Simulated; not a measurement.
The starting structures come from a database of crystals and need not be the phases stable at ambient conditions.

## Evanescent states of Al2ZnTe4 (I-4, not sure to be the ambient phase, 7 atoms a cell, 30.9 Å³ an atom) along the normal of (110)

Calculation: r2SCAN (plane waves, PAW).

The gap is the functional's own, uncorrected, and κ follows it; spin-orbit coupling is left out.

Energies count from the valence-band top; κ is the least over a 6×6 mesh across the current.

| E (eV) | κ (1/Å) | where |
|---|---|---|
| 0.06 | 0.045 | Γ |
| 0.17 | 0.075 | Γ |
| 0.28 | 0.094 | Γ |
| 0.39 | 0.108 | Γ |
| 0.49 | 0.119 | Γ |
| 0.60 | 0.127 | Γ |
| 0.71 | 0.134 | Γ |
| 0.82 | 0.139 | Γ |
| 0.94 | 0.142 | Γ |
| 1.04 | 0.144 | Γ |
| 1.16 | 0.144 | Γ |
| 1.26 | 0.143 | Γ |
| 1.38 | 0.141 | Γ |
| 1.49 | 0.137 | Γ |
| 1.59 | 0.131 | Γ |
| 1.71 | 0.123 | Γ |
| 1.81 | 0.110 | Γ |
| 1.93 | 0.093 | Γ |
| 2.04 | 0.071 | Γ |

Problem. How thick must the barrier be to attenuate the transmission by 10^6 when the electrodes' Fermi level lies at 0.17 eV, and what attenuation does that film give at 0.49 eV?

Solution. d = 6 ln 10 / (2 × 0.075) = 92.1 Å. At 0.49 eV it gives 6 × 0.119/0.075 = 9.5 decades.
